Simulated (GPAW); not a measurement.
σyy against uniaxial strain in rock-salt MgSe (space group 225): C12 (GPAW, PBE)

```
MgSe
1.0
    0.00000     2.75356     2.75356
    2.71225     0.00000     2.75356
    2.71225     2.75356     0.00000
Mg Se
1 1
Direct
  0.00000   0.00000   0.00000
  0.50000   0.50000   0.50000
```

Method: PBE, GPAW PAW datasets PBE (gpaw-data 1.0.1) (plane waves; GPAW). Settings: mode = pw; ecut = 780 eV; xc = PBE; kpts = 12 12 12; mesh shift (steps) = 0 0 0; occupations.name = fermi-dirac; occupations.width = 0.01 eV; nbands = -6; convergence.density = 1e-06 e/electron; convergence.energy = 1e-06 eV/electron; convergence.bands = -4; symmetry.symmorphic = false; symmetry.tolerance = 0.0005; maxiter = 150. The cell above is the first row's. The rows stretch one cube axis (x) by the strain ε and hold the other two. Stress is positive in tension. In all rows fractional positions and the k mesh are held.

```
ε (%)  σyy (GPa)
-----  ---------
-1.5      -0.520
-1.0      -0.339
-0.5      -0.164
0.0        0.008
0.5        0.177
1.0        0.340
1.5        0.501
2.0            ?
```

Taking a parabola for σyy over the 7 complete rows: Least squares gives σyy = 0.0083 + 0.34014·ε - 0.00790·ε². Residuals (row less fit): -0.0003, 0.0007, -0.0003, -0.0003, 0.0006, -0.0005, 0.0003; standard error 0.0006 (degrees of freedom: 4). The slope at ε = 0, 0.34014 GPa per cent, gives C12 ≈ 100 × 0.34014 = 34 GPa, for the static lattice.

**Question.** What does the fit predict for σyy at ε = 2.0, and how far is the calculated value from it?

**Answer.** σyy = 0.0083 + 0.34014 × 2.0 - 0.00790 × 2.0² = 0.6570 GPa. The calculation gives 0.658 GPa, 0.0010 GPa above the prediction (0.1 % of the range of σyy in the table). The row lies outside the fitted rows, so this is an extrapolation. From the scatter of the fitted rows alone, a prediction at this place has a standard error of 0.0011 GPa, so the miss is 0.9 times that.

Carrying the step between the two nearest rows on in a straight line would have given 0.662, off by 0.004; series whose last step already gives the withheld value aren't shown. The reference cell has the volume at which an earlier scan in this program and functional put its minimum by a fit. This is one of several polymorphs. The runs keep the symmetry of the cell, so they don't test it for distortions. The unstrained cell stands at a pressure of -0.01 GPa, and the constants belong to that pressure. By symmetry this strain leaves no force on the atoms; the largest in the rows is 0.000 eV/Å. Cutoffs and mesh are single choices, not tested for convergence of this quantity. Series with a scatter that would blur these digits, or in which a gap closes, are not shown. Strain series were run only where this level's volume lies within 10 % of a first guess from the measured size.
